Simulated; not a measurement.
# Point defect S_W in monolayer 1H WS2

All values below come from PBE, PAW (plane waves to 420 eV). Set-up: 48-site cell; 3×3×1 Γ-centred k-points; start: the W site; no spin–orbit coupling; finite-size errors of tenths of an eV.

Neighbours after relaxation, in Å: of the S atom: S 2.31, S 2.31, S 2.31, S 2.31, W 2.61, W 2.61.

Formation energies E_f are those of the neutral cell. Chemical conditions: S-rich (Δμ(S) = 0.00 eV, Δμ(W) = -2.52 eV; only phases computed here count, gases as isolated molecules at 0 K); W-rich (Δμ(S) = -1.26 eV, Δμ(W) = 0.00 eV; only phases computed here count, gases as isolated molecules at 0 K). Reference phases: S: S8 molecule in a box, W: bcc W.

```
charge         moment (μB)  point group  largest move off a lattice site (Å)  E_f, S-rich (eV)  E_f, W-rich (eV)
------  ------------------  -----------  -----------------------------------  ----------------  ----------------
0       not spin-polarised          C2v                                 0.79              3.49              7.27
```

Point groups are those of the whole cell at tolerances of 0.03 and 0.1 Å ("near" where only the looser one holds); none is given for unsettled states.

All states together cost around 50 core-minutes (rough).
